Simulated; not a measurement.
Consider TiPbO3 in the cubic perovskite structure (space group Pm-3m, No. 221; a = 3.935 Å).

Structures relaxed with r2SCAN/PAW, no spin-orbit coupling.

Base:

Simulated powder pattern, Co Kα, λ = 1.79026 Å (kinematic, ideal powder, no thermal factors, no anomalous dispersion; the 8 strongest lines at most, above 2 %, up to 2θ = 90°):

```csv
2θ (°),I/Imax (%),hkl
26.30,41,(100)
37.53,100,(110)
46.41,29,(111)
54.12,29,(200)
61.15,20,(210)
67.72,39,(211)
80.09,18,(220)
86.07,11,(221)
```

After one change:

Simulated powder pattern, Co Kα, λ = 1.79026 Å (kinematic, ideal powder, no thermal factors, no anomalous dispersion; the 12 strongest lines at most, above 2 %, up to 2θ = 90°):

| 2θ (°) | I/Imax (%) |
|---|---|
| 22.98 | 79 |
| 26.59 | 14 |
| 37.96 | 100 |
| 44.84 | 46 |
| 46.95 | 24 |
| 54.78 | 36 |
| 60.17 | 20 |
| 61.90 | 8.0 |
| 68.58 | 38 |
| 73.39 | 16 |
| 81.17 | 22 |
| 85.74 | 17 |

**Question.** Which of these changes matches the shifts?
A. x(Si) = 0.5, 10 atoms, P4/mmm (arrangement A)
B. x(Si) = 0.5, 10 atoms, Fm-3m
C. x(Si) = 0.5, 10 atoms, P4/mmm (arrangement B)

**Answer.** B, x(Si) = 0.5, 10 atoms, Fm-3m. Its volume per atom is 11.79 Å³ against 12.19 Å³, and its space group is Fm-3m (No. 225).

Each x is one ordered arrangement in a small cell, which overstates ordering effects compared with a random alloy. Relaxations can't break the symmetry they start with, and stability was not tested. No spin polarisation for Ti2PbSiO6 and TiPbO3.
